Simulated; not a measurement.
## CdI2, response to strain

Take CdI₂ in the CdI2 type structure (space group P-3m1, No. 164; a = 4.1527 Å, c = 6.5508 Å; layered, stacked along the Cartesian z axis) as the base.

Strains are applied to the cell and any free atomic positions relax.

Level of theory: PBEsol-D3(BJ)/PAW, spin-orbit coupling left out.

Notes on the quantities. energy relative to the base: free energy F.

| isotropic strain (%) | energy relative to the base (meV/atom) |
|---|---|
| -3 | 24.7 |
| -2.5 | 16.7 |
| -2 | 10.4 |
| 0 | 0.0 |
| 0.5 | 0.6 |
| 1 | 2.2 |
| 1.5 | 4.8 |
| 2 | ? |
| 2.5 | 12.7 |

**Question.** Fit ΔE = Aε² + Bε³ (ε in %) to the rows shown and predict the withheld row.

**Answer.** Least squares on the printed values gives A = 2.35 and B = -0.13 meV/atom (largest residual 0.1 meV/atom); this predicts 8.4 meV/atom, and the run gives 8.3 meV/atom, in agreement.

No phonon test of stability was made.
